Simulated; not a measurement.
A set of cells, compared by their step of the vacuum level across the slab (top less bottom).

Cell A: a slab of W (bcc, Im-3m) cut along (110), 15 atoms, oblique cell of 6.37 × 2.76 Å (14.3 Å²), symmetry P1 within 0.02 Å, 14.6 Å thick under 16 Å of vacuum, in-plane vectors held at the crystal's; planes from bottom to top: W2 × 7 | O; added, foreign or displaced atoms, above the top plane: O bound to 3 W at 2.05–2.08 Å; spin state with PBE: run without spin, k-point mesh 9×20×1.
```
CELL_PARAMETERS angstrom
      6.36741     0.00000     0.00000
      1.59185     2.25122     0.00000
      0.00000     0.00000    30.74253
ATOMIC_POSITIONS crystal
  W  0.99918 0.00132 0.26255
  W  0.49912 0.00293 0.26255
  W  0.74890 0.00225 0.33311
  W  0.24884 0.00258 0.33319
  W  0.99869 0.00363 0.40665
  W  0.49923 0.00124 0.40658
  W  0.74835 0.00339 0.48003
  W  0.24893 0.00133 0.47969
  W  0.99960 0.99717 0.55302
  W  0.49808 0.00690 0.55312
  W  0.75110 0.99209 0.62588
  W  0.24919 0.99691 0.62724
  W  0.99771 0.01505 0.69973
  W  0.51044 0.94510 0.69792
  O  0.19429 0.26143 0.73724
```

Cell B: a slab of W (bcc, Im-3m) cut along (110), 8 atoms, oblique cell of 3.18 × 2.76 Å (7.2 Å²), symmetry Cm within 0.02 Å, 14.6 Å thick under 16 Å of vacuum, in-plane vectors held at the crystal's; planes from bottom to top: W × 7 | O; added, foreign or displaced atoms, above the top plane: O bound to 3 W at 2.01–2.09 Å; spin state with PBE: run without spin, k-point mesh 18×20×1.
```yaml
crystal:
  lattice:
    - [3.18370, 0.00000, 0.00000]
    - [1.59185, 2.25122, 0.00000]
    - [0.00000, 0.00000, 30.74253]
  atoms:
    - { symbol: W, position: [0.99599, 0.00793, 0.26245] }
    - { symbol: W, position: [0.49579, 0.00838, 0.33302] }
    - { symbol: W, position: [0.99550, 0.00894, 0.40648] }
    - { symbol: W, position: [0.49557, 0.00882, 0.47975] }
    - { symbol: W, position: [0.99683, 0.00639, 0.55277] }
    - { symbol: W, position: [0.50356, 0.99304, 0.62648] }
    - { symbol: W, position: [0.02127, 0.95754, 0.69959] }
    - { symbol: O, position: [0.37883, 0.24228, 0.73860] }
```

All numbers come from an electronic-structure code, plane waves with PAW, the program's default PAW set, cutoff 420 eV, 500 eV for r2SCAN. The structures are at rest with PBE, within the held lattices; other levels are single points on them. Neutral cells; Fermi-Dirac smearing of at most 0.10 eV in the solids, energies taken to zero width. The lattices are those relaxed with PBE, so at other levels the solids can be strained, which adds to the spread. The structures are the rest points that the relaxations reached, not proven lowest. Spin-orbit coupling is left out. No Hubbard U is applied. No correction for cell size. A dispersion term ran beside these levels; it doesn't touch the electrons. The step measures the slab's dipole per area along the normal.

Q: Give the step of the vacuum level across the slab (top less bottom) (eV) at the level PBE, cell by cell.

A: 
| system | PBE |
|---|---|
| A | 0.28 |
| B | 1.52 |

With PBE the value of B exceeds that of A by 1.24 eV.

Q: And at the other levels?

A: 
```tsv
cell	r2SCAN
A	0.29
B	1.70
```

With r2SCAN the value of B exceeds that of A by 1.41 eV.
